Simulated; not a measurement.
The parent structure is TaN in the rock salt structure (space group Fm-3m, No. 225; a = 4.418 Å; relaxed with 0.1 eV smearing). Axes: x, y, z lie along the cube axes.

It is then changed as follows: strain tensor (xx, yy, zz, yz, xz, xy) = (−1.02, −0.39, −0.78, +0.17, +0.05, +0.27) %; the atoms relax in the strained cell.

Levels (PAW): PBE (420 eV, without spin-orbit coupling); r2SCAN (500 eV, no spin-orbit coupling).

The geometry is relaxed with PBE.

| Item | Result |
|---|---|
| PBE pressure | 7.6 GPa |

Task: What does r2SCAN give at this geometry for the pressure?

Result: The pressure shrinks by 4.8 GPa (7.6 GPa → 2.8 GPa).

Single points use the geometry relaxed with PBE. Their cutoffs differ, which shifts pressures a little. Whether these cells are dynamically stable was not tested. All final runs are without spin polarisation. This is not the structure that TaN has at room temperature and ambient pressure.
